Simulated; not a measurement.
# ZnSe: energy against volume

ZnSe (zinc blende, F-43m, 21.572 Å³/atom at rest, cube axes along x, y and z) under an equal strain ε along all three axes. LDA in a plane-wave DFT program (PAW, default set), 420 eV, 10×10×10 Γ-centred mesh, Fermi-Dirac smearing 0.05 eV; ions are relaxed within the symmetry of each cell.

Here V stands for volume and E for E less E0.

```
volume (Å³/atom)  E less E0 (meV/atom)  pressure (GPa)
----------------  --------------------  --------------
19.688                               ?               ?
20.303                           18.64            4.98
20.616                           10.29            3.60
20.931                            4.49            2.31
21.250                            1.09            1.11
21.572                            0.00            0.00
21.897                            1.07           -1.04
22.226                            4.20           -2.00
22.557                            9.28           -2.90
22.892                           16.22           -3.72
```

Problem. Fit E against V with the third-order Birch-Murnaghan form, a cubic in V^(-2/3), and predict the withheld value at V = 19.688.

Solution. With u = V^(-2/3) - 0.129, the rows have u = 0.005367, 0.004004, 0.002666, 0.001345, 0.000045, -0.001235, -0.002499, -0.003740, -0.004965. Least squares gives E = -0.002 - 61.5·u + 651943·u² + 1266032·u³. Residuals (row less fit): -0.003, 0.005, -0.002, -0.008, 0.003, 0.004, -0.003, -0.001, 0.000; standard error 0.005 (degrees of freedom: 5). Its minimum lies at u = 0.000047, so V0 = (0.129047)^(-3/2) = 21.57. There d²E/du² = 1304000, so B0 = (4/9) × 21.57^(-7/3) × 1304000 × 0.160218 = 71.7 GPa (the last factor turns the table's units into GPa). At the withheld row, u = 0.008151, so E = -0.002 - 61.5 × 0.008151 + 651943 × 0.008151² + 1266032 × 0.008151³ = 43.497 meV/atom. The calculation gives 43.52 meV/atom, 0.023 meV/atom above the prediction (0.1 % of the range of E in the table). The row lies outside the fitted rows, so this is an extrapolation. The fitted rows scatter only by rounding.

Other structures, which can take over under pressure, weren't tried. Rows are the converged runs of the series near zero and its far end; series whose fitted rows scatter by over a few per cent of the range, as at a crossing or softening among them, aren't shown in this form.
